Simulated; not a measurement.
## Worked sum: energy of one form of Pt over another

This concerns the energy of one form of Pt over another. The value is E(A) − E(B), in meV per atom.

A: Pt (diamond, Fd-3m), 2 atoms in the cell; this is a structure built by hand that this text hasn't matched to a measured one.
```xyz
2
Lattice="0.0000 2.8906 2.8906 2.8906 0.0000 2.8906 2.8906 2.8906 0.0000" Properties=species:S:1:pos:R:3 pbc="T T T"
Pt     0.0000     0.0000     0.0000
Pt     1.4453     1.4453     1.4453
```

B: Pt (fcc, Fm-3m), 1 atom in the cell. Conventional cell: a = b = c = 3.9721 Å, α = β = γ = 90.00°.

Method: PAW, neutral cells at 0 K with nuclei at rest, on structures from PBE. The program runs with its default PAW set. Other levels take these structures. The lattices are those relaxed with PBE, so at other levels the solids can be strained, which adds to the spread. A dispersion term (D3(BJ), or D4 for r2SCAN) was computed beside these levels and is taken off wherever the name lacks it. Spin-orbit coupling is left out. No phonons were computed, so the higher form may be unstable once its symmetry is let go.

Total energies of the cells in eV, at zero smearing width. They compare only within one column; the weights balance every element.

| cell | atoms | weight | r2SCAN | PBEsol |
|---|---|---|---|---|
| A: Pt (diamond) | 2 | +1 | -25071.30288 | -24765.03505 |
| B: Pt (fcc) | 1 | −2 | -12536.78110 | -12383.79974 |

r2SCAN: (-25071.30288) − 2 × (-12536.78110) = 2.259 eV; dividing by 2 atoms gives 1130 meV/atom.

PBEsol: (-24765.03505) − 2 × (-12383.79974) = 2.564 eV; dividing by 2 atoms gives 1282 meV/atom.

What follows from the r2SCAN value: Against the thermal energy at 300 K, k_BT = 25.9 meV, the difference of 1129.7 meV per atom is 44 k_BT. To turn the order at 1000 K, where k_BT = 86.2 meV, the higher one would need 13 k_B per atom more entropy.
